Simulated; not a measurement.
End structure of the (331) surface of germanium, Cl on every dangling bond (bottom of the slab: built like the top, H on every dangling bond, free):

```yaml
crystal:
  lattice:
    - [8.14587, 0.00000, 0.00000]
    - [2.03647, 8.87676, 0.00000]
    - [0.00000, 0.00000, 28.00000]
  atoms:
    - { symbol: Ge, position: [0.13068, 0.47728, 0.34372] }
    - { symbol: Ge, position: [0.63068, 0.47728, 0.34372] }
    - { symbol: Ge, position: [0.84237, 0.63054, 0.35495] }
    - { symbol: Ge, position: [0.34237, 0.63054, 0.35495] }
    - { symbol: Ge, position: [0.97312, 0.10752, 0.38981] }
    - { symbol: Ge, position: [0.47312, 0.10752, 0.38981] }
    - { symbol: Ge, position: [0.68431, 0.26276, 0.39998] }
    - { symbol: Ge, position: [0.18431, 0.26276, 0.39998] }
    - { symbol: Ge, position: [0.81492, 0.74034, 0.43617] }
    - { symbol: Ge, position: [0.31492, 0.74034, 0.43617] }
    - { symbol: Ge, position: [0.52547, 0.89813, 0.44832] }
    - { symbol: Ge, position: [0.02547, 0.89813, 0.44832] }
    - { symbol: Ge, position: [0.65789, 0.36842, 0.48175] }
    - { symbol: Ge, position: [0.15789, 0.36842, 0.48175] }
    - { symbol: Ge, position: [0.36842, 0.52632, 0.49355] }
    - { symbol: Ge, position: [0.86842, 0.52632, 0.49355] }
    - { symbol: Ge, position: [0.49752, 0.00988, 0.53020] }
    - { symbol: Ge, position: [0.99752, 0.00988, 0.53020] }
    - { symbol: Ge, position: [0.20872, 0.16509, 0.54382] }
    - { symbol: Ge, position: [0.70872, 0.16509, 0.54382] }
    - { symbol: Ge, position: [0.34084, 0.63662, 0.57396] }
    - { symbol: Ge, position: [0.84084, 0.63662, 0.57396] }
    - { symbol: Ge, position: [0.05278, 0.78886, 0.58376] }
    - { symbol: Ge, position: [0.55278, 0.78886, 0.58376] }
    - { symbol: Ge, position: [0.17874, 0.28500, 0.62569] }
    - { symbol: Ge, position: [0.67874, 0.28500, 0.62569] }
    - { symbol: Ge, position: [0.89057, 0.43769, 0.63533] }
    - { symbol: Ge, position: [0.39057, 0.43769, 0.63533] }
    - { symbol: H, position: [0.14692, 0.41232, 0.29204] }
    - { symbol: H, position: [0.64692, 0.41232, 0.29204] }
    - { symbol: H, position: [0.81011, 0.75957, 0.31728] }
    - { symbol: H, position: [0.31011, 0.75957, 0.31728] }
    - { symbol: H, position: [0.98972, 0.04114, 0.33829] }
    - { symbol: H, position: [0.48972, 0.04114, 0.33829] }
    - { symbol: Cl, position: [0.03819, 0.84722, 0.65908] }
    - { symbol: Cl, position: [0.53819, 0.84722, 0.65908] }
    - { symbol: Cl, position: [0.21478, 0.14085, 0.68831] }
    - { symbol: Cl, position: [0.71478, 0.14085, 0.68831] }
    - { symbol: Cl, position: [0.86908, 0.52370, 0.70784] }
    - { symbol: Cl, position: [0.36908, 0.52370, 0.70784] }
```

Slab: 40 atoms, 11.9 Å thick at the start with caps and adatoms (thin: gaps and levels are the slab's own); k 4x4x1, smearing 0.025 eV, dipole-corrected; 4 atoms held, the rest relaxed; held to the start's symmetry, so lower structures may exist; no spin, no spin-orbit, no U. It is one candidate, not shown to be the stable structure of the face.

Problem. Predict the gap of the slab on its k-mesh from PBE.

Solution. 0.53 eV

Problem. Predict the highest filled level below the top vacuum level from PBE.

Solution. 6.10 eV
